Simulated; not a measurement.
Take AgBr in the rock salt structure (space group Fm-3m, No. 225; a = 5.785 Å) as the base. Axes: x, y, z lie along the cube axes.

Structures relaxed with the program, r2SCAN, PAW, cutoff 500 eV, no SOC.

Base:

Simulated powder pattern, Cu Kα1, λ = 1.54056 Å (kinematic, ideal powder, no thermal factors, no anomalous dispersion; the 10 strongest lines at most, above 2 %, up to 2θ = 90°):

| 2θ (°) | I/Imax (%) | hkl |
|---|---|---|
| 26.67 | 4.7 | (111) |
| 30.89 | 100 | (200) |
| 44.25 | 72 | (220) |
| 52.42 | 2.0 | (311) |
| 54.94 | 25 | (222) |
| 64.37 | 11 | (400) |
| 73.10 | 31 | (420) |
| 81.43 | 23 | (422) |

After one change:

Simulated powder pattern, Cu Kα1, λ = 1.54056 Å (kinematic, ideal powder, no thermal factors, no anomalous dispersion; the 10 strongest lines at most, above 2 %, up to 2θ = 90°):

| 2θ (°) | I/Imax (%) |
|---|---|
| 30.33 | 100 |
| 30.95 | 95 |
| 31.54 | 90 |
| 43.73 | 36 |
| 43.78 | 35 |
| 44.03 | 35 |
| 44.59 | 34 |
| 44.87 | 33 |
| 44.96 | 33 |
| 54.54 | 18 |

Task: Which of these changes matches the shifts?
A. isotropic strain −0.93 %
B. strain tensor (xx, yy, zz, yz, xz, xy) = (+1.83, −0.18, −2.00, −0.38, −1.17, −0.32) %
C. biaxial strain −0.22 %, plane normal [001], relaxed out of plane
D. isotropic strain −3.71 %

Result: B, strain tensor (xx, yy, zz, yz, xz, xy) = (+1.83, −0.18, −2.00, −0.38, −1.17, −0.32) %. Its volume per atom is 24.10 Å³ against 24.20 Å³, and its space group is P-1 (No. 2).

Stability against distortions was not tested.
